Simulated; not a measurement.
monolayer 1T ZrS2 under biaxial strain, in the program (plane waves at 420 eV, PAW): atoms relaxed with PBE at each strain, HSE06 single points on those structures. Levels are read on the runs' k-meshes and count down from the vacuum level; no spin-orbit coupling.

```yaml
crystal:
  lattice:
    - [3.68554, 0.00000, 0.00000]
    - [-1.84277, 3.19177, 0.00000]
    - [0.00000, 0.00000, 22.00000]
  atoms:
    - { symbol: Zr, position: [0.00000, 0.00000, 0.50000] }
    - { symbol: S, position: [0.33333, 0.66667, 0.56581] }
    - { symbol: S, position: [0.66667, 0.33333, 0.43419] }
```

```csv
strain (%),"energy cost, PBE (eV a cell)",thickness (Å),"valence edge, PBE (eV)","conduction edge, PBE (eV)","valence edge, HSE06 (eV)","conduction edge, HSE06 (eV)"
-4,0.114,3.03,6.15,5.47,6.76,5.33
-2,0.027,2.96,6.33,5.36,6.96,5.21
+0,0.000,2.90,6.47,5.27,7.12,5.10
+2,0.025,2.83,6.59,5.17,7.24,…
+4,0.097,2.75,6.67,5.08,…,4.88
+6,0.209,2.68,…,5.01,…,…
```

Question: What belongs in the gaps?

Answer: 
- +2, conduction edge, HSE06 (eV): 4.99
- +4, valence edge, HSE06 (eV): 7.34
- +6, valence edge, PBE (eV): 6.64
- +6, valence edge, HSE06 (eV): 7.36
- +6, conduction edge, HSE06 (eV): 4.77

The program is a first-principles code.
